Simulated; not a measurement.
A structure of (SiC)2/(AlN)4 wurtzite (0001) superlattice on SiC (SiC held in this type, which need not be the stable form) off equilibrium:

```
CELL_PARAMETERS angstrom
      3.09191     0.00000     0.00000
     -1.54595     2.67767     0.00000
      0.00000     0.00000    15.21281
ATOMIC_POSITIONS crystal
  Si 0.33333 0.66667 0.00000
  C  0.33333 0.66667 0.12542
  Si 0.66667 0.33333 0.16678
  C  0.66667 0.33333 0.29220
  Al 0.33333 0.66667 0.33354
  N  0.33333 0.66667 0.45883
  Al 0.66667 0.33333 0.50015
  N  0.66667 0.33333 0.62544
  Al 0.33333 0.66667 0.66676
  N  0.33333 0.66667 0.79205
  Al 0.66667 0.33333 0.83337
  N  0.66667 0.33333 0.95866
```

All values below come from PBE (plane waves to 420 eV, PAW). Scalar-relativistic, without spin–orbit coupling. Its k-point mesh 9×9×2, Fermi–Dirac width 0.01 eV.

What forces act on the atoms (eV/Å, in the order given), and what is the pressure?


| atom | Fx | Fy | Fz |
|---|---|---|---|
| Si1 | 0.000 | 0.000 | 1.890 |
| C2 | 0.000 | 0.000 | -2.444 |
| Si3 | 0.000 | 0.000 | 2.776 |
| C4 | 0.000 | 0.000 | -2.856 |
| Al5 | 0.000 | 0.000 | 0.845 |
| N6 | 0.000 | 0.000 | 1.371 |
| Al7 | 0.000 | 0.000 | -1.221 |
| N8 | 0.000 | 0.000 | 1.266 |
| Al9 | 0.000 | 0.000 | -1.289 |
| N10 | 0.000 | 0.000 | 1.210 |
| Al11 | 0.000 | 0.000 | -1.672 |
| N12 | 0.000 | 0.000 | 0.123 |

Pressure: 5.09 GPa.
